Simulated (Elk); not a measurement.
# Elk on AgI (F-43m, 2 atoms in the cell)

A self-consistent loop that failed, and attempts to fix it. Method: DFT, PBE, all-electron FP-LAPW, Elk's shipped species files, APW+lo basis with extra local orbitals.

Input:

```
tasks
  0

xctype
  20

rgkmax
  8.0

gmaxvr
  14.0

nxlo
  2

lorbcnd
  .true.

rmtscf
  0.95

lmaxi
  3

stype
  3

swidth
  0.000367493

avec
    0.0000000000    6.0968215062    6.0968215062
    6.0968215062    0.0000000000    6.0968215062
    6.0968215062    6.0968215062    0.0000000000

sppath
  'species/'

atoms
  2   : nspecies
  'Ag.in'   : spfname
  1   : natoms; atposl, bfcmt below
  0.0000000000  0.0000000000  0.0000000000    0.0 0.0 0.0
  'I.in'   : spfname
  1   : natoms; atposl, bfcmt below
  0.7500000000  0.7500000000  0.7500000000    0.0 0.0 0.0

ngridk
  9 9 9
```

The program printed (abridged):

```
│ Self-consistent loop started │
│ Loop number : 1 │
 total energy                :     -12441.1020361
│ Loop number : 2 │
 total energy                :     -12441.1980037
RMS change in Kohn-Sham potential (target) :   0.9780493399E-01 (  0.1000000000E-05)
Absolute change in total energy (target)   :   0.9596758822E-01 (  0.1000000000E-03)
│ Loop number : 3 │
 total energy                :     -12441.1450037
RMS change in Kohn-Sham potential (target) :   0.9691090251E-01 (  0.1000000000E-05)
Absolute change in total energy (target)   :   0.2900809474E-01 (  0.1000000000E-03)
│ Loop number : 4 │
 total energy                :     -12438.2981302
RMS change in Kohn-Sham potential (target) :   0.5401701028E-01 (  0.1000000000E-05)
   [... lines left out ...]
│ Loop number : 197 │
 total energy                :     -12380.2923219
RMS change in Kohn-Sham potential (target) :   0.7055374044E-01 (  0.1000000000E-05)
Absolute change in total energy (target)   :    123.6397508     (  0.1000000000E-03)
│ Loop number : 198 │
 total energy                :     -12373.5728314
RMS change in Kohn-Sham potential (target) :   0.6907674432E-01 (  0.1000000000E-05)
Absolute change in total energy (target)   :    37.62942817     (  0.1000000000E-03)
│ Loop number : 199 │
 total energy                :     -12377.1798351
RMS change in Kohn-Sham potential (target) :   0.4541768902E-01 (  0.1000000000E-05)
Absolute change in total energy (target)   :    5.800353377     (  0.1000000000E-03)
│ Loop number : 200 │
Reached self-consistent loops maximum

Energies :
 Fermi                       :     0.479819306394
 total energy                :     -12377.4468372

Density of states at Fermi energy :   0.1017160272
 (states/Hartree/unit cell)

Estimated indirect band gap :   0.4064497702E-02
 from k-point      1 to k-point      1
Estimated direct band gap   :   0.4064497702E-02
 at k-point      1

Charges :
 core                        :    64.00000000
 valence                     :    36.00000000
 interstitial                :    6.625819900
 muffin-tins (core leakage)
  species :    1 (Ag)
   atom    1                 :    42.34451123     ( -0.1425963703E-07)
  species :    2 (I)
   atom    1                 :    51.02966887     (  0.4586180208E-03)
 total in muffin-tins        :    93.37418010
 total calculated charge     :    99.99263903
 total charge                :    100.0000000
 error                       :   0.7360974586E-02

│ Self-consistent loop stopped │
```

Which changes of the input settings fix it?

This is not unique; one that fits is rmtscf: 0.95 → default. This scales the muffin-tin radii (from 2.47 back to 2.6 bohr) and so changes the basis, not the mixing.

```json
[
 {"change": "rmtscf: 0.95 → default", "ending": "converged", "iterations": "16", "energy (eV/atom)": "-169208.2171", "net moment (μB/atom)": "–"},
 {"change": "mixtype: default → 1; beta0: default → 0.4", "ending": "time limit", "iterations": "140", "energy (eV/atom)": "–", "net moment (μB/atom)": "–"},
 {"change": "mixsdb: default → 8", "ending": "time limit", "iterations": "139", "energy (eV/atom)": "–", "net moment (μB/atom)": "–"}
]
```

The starting cell comes from a database of computed structures (which also holds hypothetical and non-ambient phases and stackings), without a prior relaxation at this level. Its lattice was rescaled by a random factor within 2.5 % of one. Spin-orbit coupling is off.
